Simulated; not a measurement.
Take InP in the zinc blende structure (space group F-43m, No. 216) as the base.

```xyz
2
Lattice="0.0000 2.9392 2.9392 2.9392 0.0000 2.9392 2.9392 2.9392 0.0000" Properties=species:S:1:pos:R:3 pbc="T T T"
In     0.0000     0.0000     0.0000
P      1.4696     1.4696     1.4696
```

Cartesian axes are those of the cell as printed.

Method: PBEsol, no spin-orbit coupling.

Before the change:

The pressure comes out as 0.00 GPa and the valence-band top at Γ is 0.00, 0.00, 0.00 eV.

Modification: biaxial strain −1.50 %, plane normal [001], relaxed out of plane (Cartesian); in-plane vectors clamped, the third vector and the atoms free.

**Question.** What does the calculation give for the pressure after the change?

**Answer.** The pressure (mean of the normal stresses, compression positive) goes from zero to 0.93 GPa.

**Question.** Estimate the effect on the out-of-plane strain.

**Answer.** The out-of-plane strain comes out as +1.65 %.

**Question.** Estimate the effect on the valence-band top at Γ.

**Answer.** The valence-band top at Γ (three highest levels, from the VBM) changes from 0.00, 0.00, 0.00 eV to 0.00, 0.00, -0.16 eV.

The levels and masses belong to the bands next to the band gap. No phonon test of stability was made.
